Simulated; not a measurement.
Surface energy of the (111) surface of MnP-type NiSi in its 1x1 cell (cut with top plane Ni, bottom plane Ni), outermost plane spacing 0.74 Å in the ideal cut, worked from total energies, which count from the potentials' own zero.

Computed with LDA, at the PBE geometry (plane waves to 420 eV, PAW).

Slab: 40 atoms, Ni20Si20, 12.3 Å thick at the start; k 7x6x1, smearing 0.1 eV, dipole-corrected; single point; on the structure that PBE left under its start's symmetry; no spin (magnetic order not tried), no spin-orbit, no U.

```csv
quantity,value
"slab, Ni20Si20",-127654.2748 eV
"bulk cell, Ni4Si4, on the slab's in-plane mesh",-25532.8014 eV
area of one face,38.800 Å²
```

What surface energy follows, as the mean over the slab's two faces?

the slab holds N = 5 bulk cells, so E(slab) − N·E(bulk) = 9.732 eV. Divided by 2A = 77.60 Å² this is 125.4 meV/Å², and with 1 eV/Å² = 16.02 J/m², γ = 2.01 J/m².
